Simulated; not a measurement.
Take Ag in the fcc (Cu type) structure (space group Fm-3m, No. 225; a = 4.149 Å; relaxed with 0.1 eV smearing) as the base. Axes: x, y, z lie along the cube axes.

(Cell as relaxed with PBE.)

Levels (PAW, earlier PAW set): PBE (420 eV, spin-orbit coupling left out); r2SCAN (500 eV, spin-orbit coupling left out).

Each level relaxes its own structure.

```csv
base,PBE,r2SCAN
volume per atom,17.85 Å³,17.29 Å³
lattice parameter a,4.149 Å,4.105 Å
band gap,zero,zero
```

Perturbation: the symmetric strain tensor [-0.0177 -0.0098 -0.0042; -0.0098 0.0203 0.0042; -0.0042 0.0042 -0.0158], atoms relaxed at fixed cell.

| quantity | PBE | r2SCAN |
|---|---|---|
| shortest interatomic distance | 2.872 Å | (withheld) |
| pressure (mean of the normal stresses, compression positive) | 1.4 GPa | (withheld) |
| energy relative to the base (free energy F) | +3.8 meV/atom | (withheld) |

### Question
Predict the r2SCAN column.

### Answer

- shortest interatomic distance, r2SCAN: 2.842 Å
- pressure (mean of the normal stresses, compression positive), r2SCAN: 1.6 GPa
- energy relative to the base (free energy F), r2SCAN: +4.2 meV/atom

PBE's shortest interatomic distance lies 0.0307 Å above r2SCAN's (1.1 %); PBE's pressure lies 0.2 GPa below r2SCAN's; PBE's energy relative to the base lies 0.4 meV/atom below r2SCAN's. Neither level is exact; r2SCAN is the comparison here, not a measurement.

No phonon test of stability was made.
